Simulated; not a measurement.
Take WS2 in the 2H-MoS2 type structure (space group P6_3/mmc, No. 194; a = 3.115 Å, c = 11.773 Å; layered, stacked along the Cartesian z axis) as the base.

Level of theory: plane-wave PAW DFT at the PBEsol-D3(BJ) level (unnamed code 420 eV), scalar-relativistic without spin-orbit coupling.

For the base:

| Item | Value |
|---|---|
| Hole mass | 0.96 mₑ along c, 0.46 mₑ across (at Γ) |
| Valence-band top at Γ | 0.00, -1.26, -1.60 eV |

It is then changed as follows: cell and atoms relaxed at a pressure of 1.5 GPa.

Q: What does the calculation give for the hole mass and valence-band top at Γ after the change?

A: The hole mass becomes 1.0 mₑ along c, 0.42 mₑ across (at Γ) (base: 0.96 mₑ along c, 0.46 mₑ across (at Γ)); the valence-band top at Γ (three highest levels, from the VBM) changes from 0.00, -1.26, -1.60 eV to 0.00, -1.19, -1.70 eV.

Spin-orbit coupling, missing from the scalar runs, can matter with W. The levels and masses belong to the bands next to the band gap. Load acts through the strain it causes; cell and atoms are relaxed under it. Masses are band curvatures over ±0.01 Å⁻¹ around the edge. Whether these cells are dynamically stable was not tested.
